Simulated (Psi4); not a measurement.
Psi4 1.11, PBE/def2-svpd: Mg(Cl)2(NH3)2 ([NH3]->[Mg](<-[NH3])([Cl])[Cl]), 11 atoms. The geometry is a generated start, not checked to be a minimum at this level.

```json
{
 "task": "gradient",
 "method": "pbe",
 "basis": "def2-svpd",
 "memory": "7 GB",
 "scf_type": "df (default)",
 "guess": "auto, which took SAD (default)",
 "diis_max_vecs": "10 (default)",
 "scf_initial_accelerator": "adiis (default)",
 "e_convergence": "1e-08 (default)",
 "d_convergence": "1e-08 (default)",
 "basis functions (reference run)": "163",
 "grid points (reference run)": "2011955"
}
```

```xyz
11

Mg    -0.0272     0.4380     0.4992
Cl     2.0972     1.0118     0.3827
Cl    -1.5662     1.0788     1.8871
N      0.3992    -1.7137     0.9810
H      0.2041    -2.4832     0.3446
H      0.0087    -1.9426     1.8906
H      1.4080    -1.6257     1.0822
N     -0.5984     1.1782    -1.5344
H     -1.3069     1.9013    -1.4465
H     -0.8869     0.5363    -2.2631
H      0.2686     1.6207    -1.8232
```

The reference run has dft_radial_points = 200, dft_spherical_points = 974, dft_pruning_scheme = none (default); it is not itself proven converged. Single runs; times are not shown.

Settings tried, all else as in the reference:
- dft_radial_points = 75 (default), dft_spherical_points = 302 (default), dft_pruning_scheme = robust
- dft_radial_points = 75 (default), dft_spherical_points = 302 (default)
- dft_radial_points = 99, dft_spherical_points = 590, dft_pruning_scheme = treutler
- dft_radial_points = 99, dft_spherical_points = 590, dft_pruning_scheme = robust
- dft_radial_points = 75 (default), dft_spherical_points = 302 (default), dft_pruning_scheme = treutler
- dft_radial_points = 75 (default), dft_spherical_points = 434
- dft_radial_points = 50, dft_spherical_points = 194
- dft_radial_points = 150, dft_spherical_points = 770
- dft_radial_points = 99, dft_spherical_points = 590
- dft_radial_points = 25, dft_spherical_points = 50
- dft_radial_points = 35, dft_spherical_points = 110

### Question
Sort the settings: which keep to the reference within 1.0 meV/atom in energy, 10 meV/Å in forces (largest component), and which don't?

### Answer
Within it: dft_radial_points = 150, dft_spherical_points = 770; dft_radial_points = 99, dft_spherical_points = 590, dft_pruning_scheme = robust; dft_radial_points = 99, dft_spherical_points = 590; dft_radial_points = 75 (default), dft_spherical_points = 434. At the edge (between 0.75 and 1.33 times the tolerance): dft_radial_points = 75 (default), dft_spherical_points = 302 (default); dft_radial_points = 75 (default), dft_spherical_points = 302 (default), dft_pruning_scheme = robust. Outside: dft_radial_points = 75 (default), dft_spherical_points = 302 (default), dft_pruning_scheme = treutler; dft_radial_points = 50, dft_spherical_points = 194; dft_radial_points = 99, dft_spherical_points = 590, dft_pruning_scheme = treutler; dft_radial_points = 35, dft_spherical_points = 110; dft_radial_points = 25, dft_spherical_points = 50.

```json
[
 {"setting": "the reference", "grid points": "2011955", "energy against the reference": "—", "difference in forces (largest component)": "—"},
 {"setting": "dft_radial_points = 150, dft_spherical_points = 770", "grid points": "1199993", "energy against the reference": "under 0.001 meV/atom", "difference in forces (largest component)": "0.53 meV/Å"},
 {"setting": "dft_radial_points = 99, dft_spherical_points = 590, dft_pruning_scheme = robust", "grid points": "426845", "energy against the reference": "+0.0021 meV/atom", "difference in forces (largest component)": "0.89 meV/Å"},
 {"setting": "dft_radial_points = 99, dft_spherical_points = 590", "grid points": "608859", "energy against the reference": "+0.0019 meV/atom", "difference in forces (largest component)": "0.93 meV/Å"},
 {"setting": "dft_radial_points = 75 (default), dft_spherical_points = 434", "grid points": "341232", "energy against the reference": "−0.013 meV/atom", "difference in forces (largest component)": "5.5 meV/Å"},
 {"setting": "dft_radial_points = 75 (default), dft_spherical_points = 302 (default)", "grid points": "237593", "energy against the reference": "+0.021 meV/atom", "difference in forces (largest component)": "11 meV/Å"},
 {"setting": "dft_radial_points = 75 (default), dft_spherical_points = 302 (default), dft_pruning_scheme = robust", "grid points": "163243", "energy against the reference": "+0.020 meV/atom", "difference in forces (largest component)": "11 meV/Å"},
 {"setting": "dft_radial_points = 75 (default), dft_spherical_points = 302 (default), dft_pruning_scheme = treutler", "grid points": "131299", "energy against the reference": "+0.11 meV/atom", "difference in forces (largest component)": "56 meV/Å"},
 {"setting": "dft_radial_points = 50, dft_spherical_points = 194", "grid points": "103195", "energy against the reference": "+0.70 meV/atom", "difference in forces (largest component)": "65 meV/Å"},
 {"setting": "dft_radial_points = 99, dft_spherical_points = 590, dft_pruning_scheme = treutler", "grid points": "318869", "energy against the reference": "−0.16 meV/atom", "difference in forces (largest component)": "75 meV/Å"},
 {"setting": "dft_radial_points = 35, dft_spherical_points = 110", "grid points": "41067", "energy against the reference": "−14 meV/atom", "difference in forces (largest component)": "370 meV/Å"},
 {"setting": "dft_radial_points = 25, dft_spherical_points = 50", "grid points": "13397", "energy against the reference": "+370 meV/atom", "difference in forces (largest component)": "400 meV/Å"}
]
```

Total energies are compared; such shifts often cancel in part in energy differences. The gradients leave out the derivatives of the grid weights. The tolerance is a choice made for this comparison.
